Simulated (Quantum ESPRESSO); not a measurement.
**Quick settings and what they miss: CsI (P1, 2 atoms in the cell)**

Self-consistent single point.

```yaml
crystal:
  lattice:
    - [4.66521, 0.00000, 0.00000]
    - [0.00000, 4.66521, 0.00000]
    - [0.00000, 0.00000, 4.66521]
  atoms:
    - { symbol: Cs, position: [0.99961, 0.00149, 0.00177] }
    - { symbol: I, position: [0.50039, 0.49851, 0.49823] }
```

Method of the run: PBE, PSlibrary PAW (PBE) pseudopotentials (plane waves; Quantum ESPRESSO).

Base settings: ecutwfc = 40 Ry; ecutrho = 280 Ry; occupations = fixed; potentials = {Cs: Cs.pbe-spn-kjpaw_psl.1.0.0.UPF, I: I.pbe-n-kjpaw_psl.1.0.0.UPF}; K_POINTS = automatic 6 6 6 0 0 0; nbnd = 10; conv_thr = 1e-10 Ry.

Tight run (finer mesh or higher cutoff; not a proven limit): ecutwfc: 40 Ry → 56 Ry; ecutrho: 280 Ry → 392 Ry; conv_thr: 1e-10 Ry → 7.3e-11 Ry; K_POINTS: automatic 6 6 6 0 0 0 → automatic 9 9 9 0 0 0. It gave top of the valence band (on the code's own zero) 2.60 eV; gap on the k-point mesh 3.70 eV; pressure -0.01 GPa; largest force (vector length) 0.011 eV/Å.

Quick runs, as changes from the base:
- A: the base itself
- B: ecutwfc: 40 Ry → 28 Ry; ecutrho: 280 Ry → 196 Ry; occupations: fixed → smearing; nbnd: 10 → default; conv_thr: 1e-10 Ry → 7.3e-05 Ry; K_POINTS: automatic 6 6 6 0 0 0 → automatic 4 4 4 0 0 0; smearing: default → fermi-dirac; degauss: default → 0.019992 Ry
- C: ecutwfc: 40 Ry → 20 Ry; ecutrho: 280 Ry → 140 Ry; occupations: fixed → smearing; nbnd: 10 → default; K_POINTS: automatic 6 6 6 0 0 0 → automatic 8 8 8 1 1 1; smearing: default → fermi-dirac; degauss: default → 0.0099958 Ry
- D: ecutwfc: 40 Ry → 20 Ry; ecutrho: 280 Ry → 140 Ry; occupations: fixed → smearing; nbnd: 10 → default; K_POINTS: automatic 6 6 6 0 0 0 → automatic 4 4 4 0 0 0; smearing: default → gaussian; degauss: default → 0.019992 Ry
- E: ecutwfc: 40 Ry → 32 Ry; ecutrho: 280 Ry → 224 Ry; K_POINTS: automatic 6 6 6 0 0 0 → automatic 6 6 6 1 1 1
- F: ecutwfc: 40 Ry → 24 Ry; ecutrho: 280 Ry → 168 Ry; occupations: fixed → smearing; nbnd: 10 → default; K_POINTS: automatic 6 6 6 0 0 0 → automatic 1 1 1 1 1 1; smearing: default → marzari-vanderbilt; degauss: default → 0.0147 Ry

Dashes: time of B, D, under 30 s; gap of F, left out as unsure on this mesh or at this smearing.

Gaps are read on each run's own mesh, which may miss the band edges.

The count of work is k-points × plane waves × bands × iterations; it is no time. Core times come from one kind of shared machine and are given to one figure; runs under 30 s give none.

The starting cell comes from a database of computed structures (which also holds hypothetical and non-ambient phases and stackings), without a prior relaxation at this level. Its atoms were displaced at random from the sites of space group no. 221. Spin-orbit coupling is off.

```
run  energy less tight (meV/atom)  pressure less tight (GPa)  largest miss in a force vector (eV/Å)  gap on the mesh less tight (eV)  count of work / tight  core time / tight (rough)
---  ----------------------------  -------------------------  -------------------------------------  -------------------------------  ---------------------  -------------------------
A                             1.5                      -0.02                                  0.000                           -0.013                   0.32                        0.3
B                             5.3                      -0.07                                  0.029                           -0.020                  0.017                          –
C                            16.9                      -0.08                                  0.000                            0.313                   0.16                        0.1
D                            17.9                      -0.07                                  0.000                           -0.016                  0.019                          –
E                             3.0                       0.00                                  0.000                            0.537                   0.13                        0.2
F                         -1729.5                     -13.04                                  0.031                                –                 0.0011                       0.08
```

Among the runs at the tight run's level, the energy misses run from 1.5 to 1729.5 meV/atom.
